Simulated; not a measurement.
Cell and atoms of amorphous Si20O38 on rock-salt TiN (111): Atoms 1 to 72 are the crystal's; the lateral cell is the crystal's, and c was relaxed. No test for moments was run.

```
Ti18N18O19Si10
1.0
    9.00904     0.00000     0.00000
    0.00000    10.40274     0.00000
    0.00000     0.00000    18.76666
N Ti Si O
36 36 20 38
Direct
  0.15429   0.07416   0.02569
  0.00262   0.34776   0.00835
  0.16215   0.58097   0.02391
  0.00775   0.84471   0.02747
  0.52843   0.06973   0.01878
  0.33714   0.32303   0.02368
  0.52050   0.57412   0.01887
  0.34035   0.82772   0.03188
  0.83866   0.06108   0.01080
  0.65635   0.34469   0.01563
  0.85540   0.58528   0.02186
  0.67602   0.84100   0.02448
  0.00557   0.00334   0.15325
  0.17201   0.24685   0.14758
  0.00573   0.49792   0.14871
  0.17565   0.74733   0.15076
  0.34040   0.99796   0.14991
  0.50534   0.24278   0.14690
  0.33648   0.50008   0.14596
  0.50958   0.74278   0.14618
  0.67318   0.99980   0.15200
  0.83707   0.24862   0.14643
  0.67418   0.49804   0.14758
  0.83776   0.74761   0.14934
  0.17307   0.41349   0.28165
  0.00541   0.16564   0.28221
  0.17432   0.91472   0.28179
  0.00840   0.66258   0.28066
  0.50490   0.41230   0.27914
  0.34120   0.16295   0.28150
  0.50661   0.91537   0.28219
  0.34094   0.66087   0.28086
  0.84068   0.41381   0.27987
  0.67158   0.16389   0.28291
  0.83708   0.91872   0.28250
  0.67208   0.66163   0.27851
  0.00556   0.17029   0.08681
  0.18066   0.40933   0.08320
  0.00823   0.68021   0.08844
  0.18551   0.90719   0.08565
  0.33632   0.15392   0.07994
  0.50009   0.40802   0.08766
  0.34309   0.65898   0.06757
  0.49917   0.90803   0.08523
  0.66697   0.17818   0.07700
  0.83083   0.41761   0.08425
  0.67967   0.67245   0.07241
  0.83923   0.91483   0.09501
  0.17411   0.08337   0.21390
  0.00258   0.33453   0.21513
  0.17408   0.57951   0.21515
  0.00411   0.83405   0.21734
  0.50921   0.08007   0.21432
  0.33885   0.33051   0.21287
  0.50665   0.57993   0.21049
  0.34097   0.83033   0.21449
  0.83714   0.08500   0.21774
  0.67537   0.32552   0.21326
  0.84017   0.58243   0.21266
  0.67511   0.82690   0.21583
  0.00560   0.99293   0.34865
  0.17245   0.24762   0.34658
  0.01247   0.49383   0.34651
  0.17280   0.74590   0.34685
  0.32892   0.99047   0.34689
  0.49644   0.25097   0.33905
  0.33118   0.49319   0.34670
  0.50117   0.74897   0.33770
  0.67837   0.00260   0.34329
  0.84672   0.24142   0.34679
  0.67486   0.49687   0.33297
  0.84751   0.75006   0.33936
  0.67729   0.30410   0.66506
  0.56499   0.08326   0.56805
  0.24566   0.77036   0.75898
  0.53787   0.84370   0.68318
  0.71052   0.57082   0.82313
  0.92517   0.21579   0.77841
  0.67552   0.65214   0.45047
  0.67221   0.98491   0.97682
  0.00895   0.52129   0.98100
  0.71142   0.60510   0.61834
  0.97588   0.59425   0.70652
  0.00984   0.94865   0.81786
  0.18710   0.36785   0.71323
  0.36238   0.23569   0.64743
  0.58620   0.46410   0.95528
  0.03317   0.32370   0.91514
  0.70679   0.85556   0.82877
  0.36467   0.25863   0.93553
  0.40044   0.52886   0.81782
  0.01158   0.99064   0.98296
  0.00170   0.33163   0.39941
  0.36084   0.82195   0.69842
  0.93072   0.06038   0.77000
  0.17620   0.08132   0.39854
  0.90949   0.25713   0.86265
  0.81954   0.58323   0.40886
  0.03145   0.99920   0.89838
  0.17359   0.58064   0.39925
  0.67396   0.79844   0.41420
  0.79092   0.27848   0.73136
  0.59947   0.70088   0.66059
  0.43137   0.46868   0.89864
  0.83796   0.08181   0.40048
  0.17345   0.89944   0.79429
  0.88041   0.64693   0.63858
  0.34803   0.33047   0.39927
  0.56360   0.95252   0.62218
  0.28265   0.44047   0.77528
  0.66234   0.71195   0.85410
  0.56342   0.52421   0.77816
  0.00684   0.82858   0.39881
  0.67991   0.63459   0.53435
  0.71967   0.48372   0.89562
  0.53082   0.58242   0.41025
  0.06202   0.46494   0.67932
  0.34248   0.83027   0.39770
  0.61913   0.89444   0.75616
  0.33142   0.67615   0.81616
  0.03447   0.48259   0.89722
  0.10497   0.69660   0.72391
  0.85819   0.56597   0.77252
  0.08897   0.25574   0.75058
  0.50256   0.29883   0.69249
  0.68847   0.18953   0.60560
  0.69479   0.45019   0.63220
  0.67183   0.96374   0.89007
  0.19413   0.25997   0.89977
  0.88536   0.83620   0.81533
```

Level of theory: PBE, scalar-relativistic without spin-orbit coupling (plane waves to 420 eV, PAW).

The film was packed at random, melted and quenched on the CHGNet potential while the crystal's atoms were held, annealed with the faces free, and all was then relaxed with DFT. O and N atoms were pushed apart under 1.9 Å during the dynamics, to hinder bonds among them. The hot cell started wider than the set density and was brought back towards it in steps. It is the lowest in DFT energy of 8 quenches. It is a model cell: composition and starting density were chosen by hand. No dispersion term was used.

Neighbours within N-N 1.70 Å, N-Ti 2.52 Å, N-Si 2.04 Å, N-O 1.64 Å, Ti-Ti 3.12 Å, Ti-Si 2.78 Å, Ti-O 2.62 Å, Si-Si 2.60 Å, Si-O 1.94 Å, O-O 1.58 Å count as bonded. Two cations that share two anions don't count as bonded, nor two that share one unless they lie closer than Ti-Ti 3.04 Å, Ti-Si 2.71 Å, Si-Si 2.38 Å.

Which bonds join crystal and film, and how many per nm² of interface (two interfaces a cell)?

Ti-O: 30 (16.0 per nm²), N-Si: 13 (6.9 per nm²).

Give the coordination and bond lengths of the film's atoms.


```yaml
Mean coordination of Si by anions: 3.60 (1 with 1, 2 with 2, 1 with 3, 16 with 4); 2 close contacts or bonds to cations besides
Mean coordination of O: 2.34 (28 with 2, 7 with 3, 3 with 4)
Mean Si-O bond: 1.642 Å (spread 0.027 Å, 59 counted)
Mean Si-Si bond: 2.431 Å (spread 0.000 Å, 1 counted)
Bond angle at Si: mean 109.1°, spread 7.2°
Bond angle at O: mean 117.1°, spread 29.1°
```

How many Si atoms have 0, 1, 2, 3 and 4 or more oxygen neighbours?

1: 5, 2: 2, 3: 2, 4: 11.
